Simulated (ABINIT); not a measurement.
ABINIT run on MgO (I4mm, 2 atoms in the cell): self-consistent single point.

Method of the run: PBE, PAW (JTH v2.0 PBE PAW) (plane waves; ABINIT 10.0.3).

```
MgO
1.0
    0.00000     2.09869     2.09869
    2.09869     0.00000     2.09869
    2.09869     2.09869     0.00000
Mg O
1 1
Cartesian
  0.00000   0.00000   0.05000
  2.09869   2.09869   2.09869
```

Reference input (self-consistent single point, DFT, PBE, plane waves, PAW (JTH v2.0 PBE PAW)): pseudos = [Mg.GGA_PBE-JTH.xml, O.GGA_PBE-JTH.xml]; ecut = 48 Ry; pawecutdg = 96 Ry; pawxcdev = 0; ixc = 11; occopt = 3; tsmear = 0.00073499 Ha; ngkpt = 6 6 6; nshiftk = 1; shiftk = 0 0 0; potentials = JTH v2.0 PBE PAW; nband = 13. This run's input differs from it in these lines:

```diff
@@ -23,5 +23,6 @@
 kptopt 1
-ngkpt 6 6 6
+ngkpt 10 10 10
 nshiftk 1
-shiftk 0 0 0
+shiftk 0.5 0.5 0.5
+chksymbreak 0
 nstep 80
```

Output, abridged:

```
--- !BeginCycle
solver: {iscf: 17, nstep: 80, nline: 4, wfoptalg: 10, }
tolerances: {tolvrs: 1.00E-10, }
...

     iter   Etot(hartree)      deltaE(h)  residm     nres2
 ETOT  1  -77.983201446893    -7.798E+01 1.811E+01 1.427E+01
 ETOT  2  -79.858258850848    -1.875E+00 4.749E-02 4.107E+00
 ETOT  3  -79.844150844358     1.411E-02 4.369E-02 1.028E+00
 ETOT  4  -79.843337144914     8.137E-04 6.132E-03 3.759E-02
 ETOT  5  -79.843475913992    -1.388E-04 1.419E-03 5.435E-03
   [... 5 lines left out ...]
 ETOT 11  -79.843474580914     2.842E-10 1.293E-04 3.874E-08
 ETOT 12  -79.843474580902     1.235E-11 2.741E-05 8.163E-09
 ETOT 13  -79.843474580900     2.373E-12 7.249E-05 9.128E-10
 ETOT 14  -79.843474580899     5.969E-13 1.490E-05 8.672E-11
 At SCF step   14       nres2   =  8.67E-11 < tolvrs=  1.00E-10 =>converged.

 Cartesian components of stress tensor (hartree/bohr^3)
  sigma(1 1)= -2.18340922E-04  sigma(3 2)=  0.00000000E+00
  sigma(2 2)= -2.18340922E-04  sigma(3 1)=  0.00000000E+00
  sigma(3 3)= -2.50178403E-04  sigma(2 1)=  0.00000000E+00

 ----iterations are completed or convergence reached----

 reduced coordinates (array xred) for    2 atoms
       0.011912000000      0.011912000000      0.988088000000
       0.500000000000      0.500000000000      0.500000000000
 cartesian forces (eV/Angstrom) at end:
    1     -0.00000000000000    -0.00000000000000    -0.29249411079546
    2      0.00000000000000     0.00000000000000     0.29249411079546
 frms,max,avg= 1.6887155E-01 2.9249411E-01   0.000E+00  0.000E+00 -5.060E-04 e/A
   [... lines left out ...]
 Fermi (or HOMO) energy (hartree) =   0.37305   Average Vxc (hartree)=  -0.39839
 Fermi (or HOMO) energy (eV) =  10.15112   Average Vxc (eV)= -10.84085
   [... lines left out ...]
'-kT*entropy'       : -1.39805396697437E-14
total_energy        : -7.98434735689676E+01
total_energy_eV     : -2.17265140800094E+03
...

-Cartesian components of stress tensor (GPa)         [Pressure=  6.7360E+00 GPa]
- sigma(1 1)= -6.42381064E+00  sigma(3 2)=  0.00000000E+00
- sigma(2 2)= -6.42381064E+00  sigma(3 1)=  0.00000000E+00
- sigma(3 3)= -7.36050149E+00  sigma(2 1)=  0.00000000E+00

 Calculation completed.
```

The run converged in 14 iterations. Against the reference run the free energy hardly moves (within 1 meV/atom), the pressure stays at 6.74 GPa, the largest force stays at 0.292 eV/Å and the gap on the mesh goes from 4.831 to 5.025 eV.

The starting cell has typed, rounded lattice constants, without a prior relaxation at this level. Its lattice was rescaled by up to half a per cent. One atom was moved a little off its site on purpose. Another mesh or the band path of this cell gives a smaller gap, so this value is not converged in the mesh.

Cost on one core of a shared machine: roughly 3 min.
